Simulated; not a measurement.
(Ga,Si)(N,C): GaCNSi

A 32-atom cell of (Ga,Si)(N,C) started in the wurtzite structure, site fractions Ga 0.500, Si 0.500, N 0.500, C 0.500, short-range order -0.08 among the nearest mixed sites of the first mixed sublattice (0 is random, a negative value favours unlike neighbours), space group P1 at the end.

The mixing enthalpy is taken against the end members in the wurtzite type (which need not be the stable form of CSi), relaxed in the same cell and mesh.

These are PBE (plane waves to 420 eV, PAW) values and carry that method's errors. Spin–orbit coupling is left out; PBE gaps are too small against experiment. Its k-point mesh 4×4×2, Fermi–Dirac width 0.01 eV.

volume per atom: 11.07 Å³
N–Si bonds (within 1.22 times the sum of covalent radii): 1.882 Å on average, from 1.822 to 2.003 (17)
C–Ga bonds (within 1.22 times the sum of covalent radii): 1.973 Å on average, from 1.915 to 2.090 (17)
C–Si bonds (within 1.22 times the sum of covalent radii): 1.854 Å on average, from 1.780 to 1.952 (15)
Ga–N bonds (within 1.22 times the sum of covalent radii): 2.027 Å on average, from 1.908 to 2.152 (15)
mixing enthalpy per site of the first mixed sublattice: 196 meV
departure of the mean lattice parameter from Vegard's line: under 0.15 %, inside the noise of the relaxations
PBE gap over the mesh and listed points off it: 1.32 eV

```xyz
32
Lattice="6.3026 0.0130 0.0070 -3.1400 5.4535 0.0281 0.0115 0.0595 10.2953" Properties=species:S:1:pos:R:3 pbc="T T T"
Si     0.0028     1.8501    -0.0226
Ga    -0.0190     1.7852     5.2387
Ga    -1.5730     4.5125     0.0423
Si    -1.5044     4.6175     5.1806
Si     3.1414     1.8778     0.0302
Ga     3.1874     1.7758     5.1767
Si     1.5937     4.5352    -0.0009
Si     1.5626     4.6237     5.1360
Ga     1.5516     0.8709     2.6582
Ga     1.5836     1.0067     7.6854
Ga    -0.0373     3.6550     2.6124
Si     0.0539     3.6639     7.6934
Si     4.7649     0.9407     2.5074
Ga     4.7328     0.9269     7.7791
Si     3.2111     3.6977     2.6061
Ga     3.1127     3.6754     7.7332
N     -0.0801     1.7927     1.8324
C     -0.0329     1.9332     7.1918
C     -1.6351     4.5164     2.0029
N     -1.4612     4.5082     6.9990
N      3.2316     1.9234     1.9350
N      3.1883     1.8619     7.1078
N      1.6825     4.5687     1.9448
C      1.5137     4.5638     6.9637
C      1.5762     0.8734     4.5900
N      1.6050     1.1026     9.8352
N      0.0205     3.7554     4.5802
C      0.0961     3.6912     9.6447
C      4.7461     0.8556     4.3205
C      4.7120     0.9693     9.8689
N      3.1526     3.7493     4.4617
C      3.0927     3.6766     9.7392
```
